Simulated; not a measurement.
Start of a relaxation of a (6,0) blue phosphorus nanotube:

```
CELL_PARAMETERS angstrom
     19.00000     0.00000     0.00000
      0.00000    19.00000     0.00000
      0.00000     0.00000     5.68113
ATOMIC_POSITIONS crystal
  P  0.63222 0.50000 0.66667
  P  0.67102 0.59874 0.83333
  P  0.69748 0.50000 0.33333
  P  0.56611 0.61451 0.66667
  P  0.50000 0.69748 0.83333
  P  0.61451 0.56611 0.16667
  P  0.59874 0.67102 0.33333
  P  0.43389 0.61451 0.66667
  P  0.32898 0.59874 0.83333
  P  0.50000 0.63222 0.16667
  P  0.40126 0.67102 0.33333
  P  0.36778 0.50000 0.66667
  P  0.32898 0.40126 0.83333
  P  0.38549 0.56611 0.16667
  P  0.30252 0.50000 0.33333
  P  0.43389 0.38549 0.66667
  P  0.50000 0.30252 0.83333
  P  0.38549 0.43389 0.16667
  P  0.40126 0.32898 0.33333
  P  0.56611 0.38549 0.66667
  P  0.67102 0.40126 0.83333
  P  0.50000 0.36778 0.16667
  P  0.59874 0.32898 0.33333
  P  0.61451 0.43389 0.16667
```

Method: PBE (plane waves to 420 eV, PAW). Mesh 1×1×6. No spin polarisation. Periodic along z alone, with about 11 Å of vacuum beside it. A hypothetical model, rolled from the flat sheet. Fermi–Dirac width 0.02 eV. Atoms and the period are free.

Q: What does it relax into, and how much energy is released?

A: The free energy falls by 2.124 eV a period.

```
CELL_PARAMETERS angstrom
     19.00000     0.00000     0.00000
      0.00000    19.00000     0.00000
      0.00000     0.00000     5.59836
ATOMIC_POSITIONS crystal
  P  0.64552 0.50000 0.66673
  P  0.68266 0.60546 0.83326
  P  0.71092 0.50000 0.33326
  P  0.57276 0.62602 0.66674
  P  0.50000 0.71092 0.83326
  P  0.62602 0.57276 0.16674
  P  0.60546 0.68266 0.33326
  P  0.42724 0.62602 0.66674
  P  0.31734 0.60546 0.83326
  P  0.50000 0.64552 0.16673
  P  0.39454 0.68266 0.33326
  P  0.35448 0.50000 0.66673
  P  0.31734 0.39454 0.83326
  P  0.37398 0.57276 0.16674
  P  0.28908 0.50000 0.33326
  P  0.42724 0.37398 0.66674
  P  0.50000 0.28908 0.83326
  P  0.37398 0.42724 0.16674
  P  0.39454 0.31734 0.33326
  P  0.57276 0.37398 0.66674
  P  0.68266 0.39454 0.83326
  P  0.50000 0.35448 0.16673
  P  0.60546 0.31734 0.33326
  P  0.62602 0.42724 0.16674
```
